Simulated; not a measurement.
Start of a relaxation of GaN-ML on TaS2 (TaS2 trigonal-prismatic (1H); facing atoms over hollows or bridges; GaN-ML a predicted or substrate-bound sheet, here free; layers strained to one cell):

```xyz
5
Lattice="3.3128 0.0000 0.0000 -1.6564 2.8690 0.0000 0.0000 0.0000 24.4900" Properties=species:S:1:pos:R:3 pbc="T T T"
S      1.6564     0.9563     9.0000
Ta     0.0000     1.9127    10.5700
S      1.6564     0.9563    12.1400
Ga     0.0000     1.9127    15.4900
N      0.0000     0.0000    15.4900
```

Computed with PBE+D3(BJ) (plane waves to 420 eV, PAW). Spin–orbit coupling is left out; the runs are not spin-polarised. Its k-point mesh 15×15×1, Fermi–Dirac width 0.05 eV. A dipole correction is on.

Held fixed: the whole cell; free forces relaxed under 0.012 eV/Å.

Task: What does it relax into, and how much energy is released?

Result: The energy falls by 0.029 eV, and the end has space group P3m1, which the start had and the run cannot lower; the largest move of an atom within the cell is 0.261 Å (Ga4).

```xyz
5
Lattice="3.3128 0.0000 0.0000 -1.6564 2.8690 0.0000 0.0000 0.0000 24.4900" Properties=species:S:1:pos:R:3 pbc="T T T"
S      1.6564     0.9563     9.1636
Ta     0.0000     1.9127    10.7312
S      1.6564     0.9563    12.2965
Ga     0.0000     1.9127    15.2285
N      0.0000     0.0000    15.2702
```
